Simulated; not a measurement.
The reference is GaN in the wurtzite structure (space group P6_3mc, No. 186; a = 3.218 Å, c = 5.243 Å). Axes: x lies along a and z along c of the hexagonal cell.

The values are results of PBE (plane waves to 420 eV, PAW, no SOC), not measurements.

Strains are applied to the cell and any free atomic positions relax.

One change was made to it. Results:

| quantity | base | after |
|---|---|---|
| band gap | 1.71 eV | 1.75 eV |
| pressure (mean of the normal stresses, compression positive) | 0.00 GPa | 5.57 GPa |
| energy relative to the base (free energy F) | 0 meV/atom | +11 meV/atom |
| valence-band top at Γ (three highest levels, from the VBM) | 0.00, 0.00, -0.04 eV | 0.00, -0.19, -0.23 eV |

### Question
What was done to the base?
A) uniaxial strain ε_xx = −0.60 %
B) uniaxial strain ε_xx = −2.40 %
C) uniaxial strain ε_xx = −1.20 %
D) uniaxial strain ε_xx = −3.00 %

### Answer
D, uniaxial strain ε_xx = −3.00 %. For comparison, the energy relative to the base in the other runs: uniaxial strain ε_xx = −0.60 % gives +0.5 meV/atom; uniaxial strain ε_xx = −1.20 % gives +1.8 meV/atom; uniaxial strain ε_xx = −2.40 % gives +7.1 meV/atom.

No phonon test of stability was made.

The program is a code for electronic structure.
